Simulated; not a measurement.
System: Ta vacancy in Ta3N5 (Cmcm) (charge state -5). All values below come from PBE, PAW (plane waves to 420 eV).

96-site cell at the relaxed PBE lattice, the Γ point alone, smearing 0.01 eV, spin-restricted, no finite-size correction. No zero-point or tunnelling terms. Spin-orbit coupling is left out. The charge state is imposed; whether it is stable for some Fermi level was not computed. Forms of the defect that were not tried may lie lower.

Barriers: single points on a 2×2×2 k-point mesh shifted by half a step at the bands' geometries (they differ from the bands' own by up to 0.24 eV, and are uncertain by about as much).

The step: a nearby Ta atom hops onto the vacant site. Atoms about the jump, Cartesian Å from the middle of the jump, before and after:

| atom | x0 | y0 | z0 | x1 | y1 | z1 |
|---|---|---|---|---|---|---|
| Ta1 | -0.92 | -0.83 | -0.90 | 0.92 | 0.83 | 0.90 |
| N2 | 0.97 | -0.43 | -1.04 | 1.05 | -0.16 | -0.86 |
| N3 | -1.16 | -0.03 | 0.97 | -0.98 | 0.42 | 1.15 |
| N4 | 0.97 | 2.47 | -0.43 | 0.96 | 2.43 | -0.37 |
| N5 | -0.98 | 0.95 | -2.37 | -0.98 | 1.17 | -2.58 |
| N6 | 0.97 | 2.47 | 2.37 | 1.04 | 2.41 | 2.33 |
| Ta7 | 0.97 | 1.53 | -2.07 | 0.93 | 1.44 | -2.19 |

Problem. Predict the transition state.

Solution. 
```
atom      x      y      z
----  -----  -----  -----
Ta1    0.15   1.04   0.03
N2     1.09  -0.35  -0.73
N3    -1.21   0.28   1.20
N4     1.27   2.52  -0.61
N5    -0.81   1.24  -1.87
N6     0.78   2.37   2.17
Ta7    1.10   1.65  -2.55
```
It lies 3.98 eV above the start and 3.59 eV above the end. The saddle point's order was not checked.
